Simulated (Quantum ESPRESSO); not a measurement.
**Several settings converged on BaGaSnH (P3m1, 4 atoms in the cell)**

```xyz
4
Lattice="4.6324 0.0000 0.0000 -2.3162 4.0118 0.0000 0.0000 0.0000 5.4251" Properties=species:S:1:pos:R:3 pbc="T T T"
Ba     0.0000     2.6745     5.4743
Ga     0.0000     0.0000     2.2421
Sn     2.3162     1.3373     2.9336
H      0.0000     0.0000     0.4872
```

Base method: LDA (PZ), GBRV 1.5 ultrasoft (LDA) pseudopotentials (plane waves; Quantum ESPRESSO 7.5).

Base settings: ecutwfc = 50 Ry; ecutrho = 250 Ry; occupations = smearing; smearing = fermi-dirac; degauss = 0.0073499 Ry; K_POINTS = automatic 2 2 2 0 0 0; conv_thr = 1e-09 Ry.

The count of work is k-points × plane waves × bands × iterations; it is no time. 

**The plane-wave cutoff**

Moved along: ecutrho.

The mesh stays at the base's, so the ladder's end is converged at best in this setting alone.

Only quantities that move along the ladder and can be compared are tabulated.

```tsv
ecutwfc	free energy less the last step's (meV/atom)	pressure (GPa)	largest difference of a force vector from the last step's (eV/Å)	count of work / last
17.5 Ry	6917.53	-177.79	0.058	0.052
22 Ry	1649.85	-48.57	0.013	0.073
28 Ry	285.92	-11.65	0.004	0.11
50 Ry	35.00	-2.98	0.001	0.27
120 Ry	0.00	-2.34	0.000	1.0
```

Coarsest ecutwfc that holds the forces within 0.005 eV/Å of the last step, with all finer ones: 28 Ry, at 0.11 of the last step's count of work; the step before is off by 0.013 eV/Å.

Coarsest ecutwfc that holds the free energy within 5 meV/atom: not settled: the last two steps still differ by 35 meV/atom, over half the tolerance, so the ladder does not show it.

Coarsest ecutwfc that holds the pressure within 1 GPa: not settled: the last two steps still differ by 0.64 GPa, over half the tolerance, so the ladder does not show it.

At the lowest cutoff the pressure lies 175 GPa under the last step's, the usual sign of Pulay stress in an incomplete plane-wave basis.

**The density cutoff**

The second cell is the first with its lattice scaled by 0.98.

The mesh stays at the base's, so the ladder's end is converged at best in this setting alone.

Only quantities that move along the ladder and can be compared are tabulated.

| ecutrho | free energy less the last step's (meV/atom) | energy of the compressed cell less the first (meV/atom) | pressure (GPa) |
|---|---|---|---|
| 100 Ry | -2.75 | -14.78 | -2.80 |
| 200 Ry | -0.01 | -15.10 | -2.98 |
| 250 Ry | 0.00 | -15.13 | -2.98 |
| 800 Ry | 0.00 | -15.12 | -2.98 |

Coarsest ecutrho that holds the free energy within 1 meV/atom of the last step, with all finer ones: 200 Ry; the step before is off by 2.7 meV/atom.

Coarsest ecutrho that holds the energy of the compressed cell less the first within 0.2 meV/atom of the last step, with all finer ones: 200 Ry; the step before is off by 0.35 meV/atom.

Coarsest ecutrho that holds the pressure within 0.05 GPa of the last step, with all finer ones: 200 Ry; the step before is off by 0.18 GPa.

The energy difference between the two cells stays within 1 meV/atom of the last step's from 100 Ry on, the total only from 200 Ry on: much of the error is common to both cells and cancels.

On the base run: the starting cell comes from a database of computed structures (which also holds hypothetical and non-ambient phases and stackings), without a prior relaxation at this level. Its lattice was rescaled by up to half a per cent. One atom was moved a little off its site on purpose. Without a gap this mesh is coarse (it stands for a supercell whose shortest vector is 9 Å).
